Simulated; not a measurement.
For Zr2Si (I4/mcm, No. 140, 6 atoms in the cell; start mp-1278), LDA (PAW) gives:

- lattice constant a: 6.499 Å
- lattice parameter c: 5.239 Å
- bulk modulus B0: 139 GPa
- cohesive energy: 7.54 eV/atom

Task: What does r²SCAN (PAW) give for the same quantities?

Result: 
- lattice constant a: 6.629 Å (grows by 2.0 %)
- lattice parameter c: 5.300 Å (goes up by 1.2 %)
- bulk modulus: 131 GPa (shrinks by 5.8 %)
- cohesive energy: 6.17 eV/atom (decreases by 1.37 eV/atom)

Changes are worked out from the printed values.

Unless a cell is named, each level is at its own relaxed cell (LDA 18.44, r²SCAN 19.40 Å³/atom).

Caveats: the bulk modulus is −V dP/dV from two relaxed cells at ±2 % in volume (LDA, r²SCAN); the relaxation could not lower the start's symmetry, so the cell can be a saddle point above a distorted one (LDA, r²SCAN). The program's density-functional and Hartree–Fock values are scalar-relativistic unless marked +SOC, with PAW data made under PBE.

A start named mp-… is a Materials Project structure, which need not be a measured phase.
